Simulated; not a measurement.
## CuF$_{2}$ in the rutile structure (space group P4_2/mnm, No. 136; ferromagnetic; a hypothetical phase, not in the database extracts checked)

```xyz
6
Lattice="4.6583 0.0000 0.0000 0.0000 4.6583 0.0000 0.0000 0.0000 3.0944" Properties=species:S:1:pos:R:3 pbc="T T T"
Cu     2.3292     2.3292     1.5472
Cu     0.0000     0.0000     0.0000
F      3.7476     3.7476     1.5472
F      1.4184     3.2399     0.0000
F      3.2399     1.4184     0.0000
F      0.9108     0.9108     1.5472
```

Method: PBEsol, scalar-relativistic without spin-orbit coupling. Settings: 10×10×15 k-points, 0.05 eV Fermi–Dirac smearing.

```yaml
volume_per_atom: 11.19 Å³
density: 5.02 g/cm³
band_gap: zero
magnetic_state: ferromagnetic
total_energy: -2729.493 eV/atom (σ→0; compares only within this code and set-up)
```

No phonon test of stability was made. No Hubbard U is applied and the magnetic state is the run's own (CuF2 ferromagnetic); antiparallel moments on the two Cu atoms, which this cell can hold, were not compared, so the gap and moments can be off. The zero gap belongs to this symmetry-held rutile cell: real CuF2 is an insulator with a monoclinic, Jahn–Teller-distorted form of the structure.
